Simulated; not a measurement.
Start of a relaxation of fcc Ni, ferromagnetic (1 1 0) on diamond (1 1 0) (film strained to the substrate, started from cuts of the bulks and a machine-learned relaxation; slabs C24 and Ni8, which can lie off the formulas; started ferromagnetic), prepared with a machine-learned potential:

```xyz
32
Lattice="2.5255 0.0000 -0.0082 2.5255 3.5715 -0.0162 0.3336 -0.3585 25.9728" Properties=species:S:1:pos:R:3 pbc="T T T"
C      1.8108     1.7564     2.0574
C      3.0712     2.6390     2.0530
C      0.5306     0.0383     0.8896
C      1.8096     0.7780     0.8914
C      1.8269     1.7541     4.6099
C      3.0897     2.6495     4.6033
C      0.5570    -0.0361     3.3514
C      1.8189     0.8645     3.3454
C      1.8380     1.7595     7.1346
C      3.1008     2.6529     7.1279
C      0.5697    -0.0280     5.8802
C      1.8325     0.8644     5.8742
C      1.8474     1.7644     9.6605
C      3.1102     2.6572     9.6532
C      0.5804    -0.0243     8.4053
C      1.8430     0.8695     8.3997
C      1.8539     1.7689    12.1910
C      3.1160     2.6689    12.1804
C      0.5882    -0.0192    10.9296
C      1.8511     0.8762    10.9255
C      1.8552     1.8730    14.6641
C      3.1261     2.6162    14.6258
C      0.5926    -0.0035    13.4832
C      1.8535     0.8792    13.4693
Ni     2.4792    -0.0672    17.6954
Ni     3.7437     1.6809    16.4580
Ni     2.4936    -0.0384    20.1354
Ni     3.7366     1.7316    18.9039
Ni     2.5995    -0.0121    22.5742
Ni     3.8016     1.7615    21.3455
Ni     2.6913     0.0039    25.0266
Ni     3.9093     1.7817    23.7853
```
Starting moments (μB, in the order of the record's atoms C C C C C C C C C C C C C C C C C C C C C C C C Ni Ni Ni Ni Ni Ni Ni Ni): 0.0 0.0 0.0 0.0 0.0 0.0 0.0 0.0 0.0 0.0 0.0 0.0 0.0 0.0 0.0 0.0 0.0 0.0 0.0 0.0 0.0 0.0 0.0 0.0 0.7 0.7 0.7 0.7 0.7 0.7 0.7 0.7.

These are PBE (plane waves to 420 eV, PAW) values and carry that method's errors. Scalar-relativistic, without spin–orbit coupling. Its k-point mesh 15×9×1, Fermi–Dirac width 0.05 eV.

Held fixed: cell quantities a, b, gamma; free forces relaxed under 0.04 eV/Å.

Task: What does it relax into, and how much energy is released?

Result: The energy falls by 0.366 eV, and the end has space group P1.

```xyz
32
Lattice="2.5254 0.0000 -0.0208 2.5256 3.5715 -0.0007 0.2033 -0.1545 25.7889" Properties=species:S:1:pos:R:3 pbc="T T T"
C      1.8868     1.9044     2.0186
C      3.1495     2.7483     2.0148
C      0.6143     0.1551     0.8604
C      1.8774     0.9205     0.8994
C      1.9084     1.8649     4.5560
C      3.1711     2.7561     4.5506
C      0.6349     0.0865     3.2937
C      1.8977     0.9750     3.2919
C      1.9297     1.8496     7.0822
C      3.1925     2.7423     7.0768
C      0.6563     0.0712     5.8197
C      1.9190     0.9635     5.8146
C      1.9510     1.8353     9.6079
C      3.2137     2.7276     9.6023
C      0.6776     0.0566     8.3454
C      1.9404     0.9493     8.3401
C      1.9721     1.8219    12.1338
C      3.2349     2.7104    12.1247
C      0.6988     0.0431    10.8715
C      1.9615     0.9341    10.8663
C      1.9924     1.8627    14.5669
C      3.2548     2.6286    14.5163
C      0.7202     0.0534    13.4090
C      1.9829     0.8971    13.4016
Ni     2.0105     0.0804    17.5360
Ni     3.2645     1.8877    16.2911
Ni     2.0265     0.0669    19.9759
Ni     3.2802     1.8602    18.7522
Ni     2.0483     0.0524    22.4441
Ni     3.3004     1.8452    21.2207
Ni     2.0691     0.0506    24.9048
Ni     3.3216     1.8302    23.6605
```
Starting moments (μB, in the order of the record's atoms C C C C C C C C C C C C C C C C C C C C C C C C Ni Ni Ni Ni Ni Ni Ni Ni): 0.0 0.0 0.0 0.0 0.0 0.0 0.0 0.0 0.0 0.0 0.0 0.0 0.0 0.0 0.0 0.0 0.0 0.0 0.0 0.0 0.0 0.0 0.0 0.0 0.7 0.7 0.7 0.7 0.7 0.7 0.7 0.7.
